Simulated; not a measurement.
## Response to strain in ZnInGaO4

Base system: ZnInGaO4 (space group R3m, No. 160), a hypothetical ordered model of layered InGaZnO4, with Ga and Zn in separate layers. In the real crystal they share their sites at random.

```yaml
crystal:
  lattice:
    - [1.65535, 0.95571, 8.58736]
    - [-1.65535, 0.95571, 8.58736]
    - [0.00000, -1.91143, 8.58736]
  atoms:
    - { symbol: In, position: [0.99693, 0.99693, 0.99693] }
    - { symbol: Ga, position: [0.21290, 0.21290, 0.21290] }
    - { symbol: Zn, position: [0.78126, 0.78126, 0.78126] }
    - { symbol: O, position: [0.13651, 0.13651, 0.13651] }
    - { symbol: O, position: [0.87897, 0.87897, 0.87897] }
    - { symbol: O, position: [0.28863, 0.28863, 0.28863] }
    - { symbol: O, position: [0.70480, 0.70480, 0.70480] }
```

Cartesian axes are those of the cell as printed.

Strains are applied to the cell and any free atomic positions relax; under biaxial strain the out-of-plane vector relaxes too.

All numbers come from r2SCAN, scalar-relativistic without spin-orbit coupling.

Notes on the quantities. pressure: mean of the normal stresses, compression positive; energy relative to the base: free energy F.

| variant | pressure | energy relative to the base | gap character | band gap |
|---|---|---|---|---|
| base | 0.00 GPa | 0 meV/atom | direct at Γ | 1.77 eV |
| biaxial strain −3.73 %, plane normal [001], relaxed out of plane | 8.80 GPa | +33 meV/atom | direct at Γ | 1.79 eV |
| biaxial strain −1.21 %, plane normal [001], relaxed out of plane | 2.49 GPa | +3.2 meV/atom | direct at Γ | 1.77 eV |
| biaxial strain −0.54 %, plane normal [001], relaxed out of plane | 1.07 GPa | +0.6 meV/atom | direct at Γ | 1.77 eV |
| biaxial strain +4.09 %, plane normal [001], relaxed out of plane | -6.25 GPa | +30 meV/atom | indirect, a point away from Γ → Γ | 1.55 eV |
| isotropic strain −4.82 % | 37.21 GPa | +163 meV/atom | direct at Γ | 2.36 eV |
| isotropic strain +2.22 % | -10.26 GPa | +27 meV/atom | direct at Γ | 1.52 eV |
| uniaxial strain ε_yy = +1.02 % | -1.81 GPa | +1.0 meV/atom | direct at Γ | 1.72 eV |
| tensor shear ε_xz = +1.54 % | -0.03 GPa | +2.2 meV/atom | direct at Γ | 1.75 eV |

Stability against distortions was not tested. k-point labels follow each cell's own Brillouin zone.
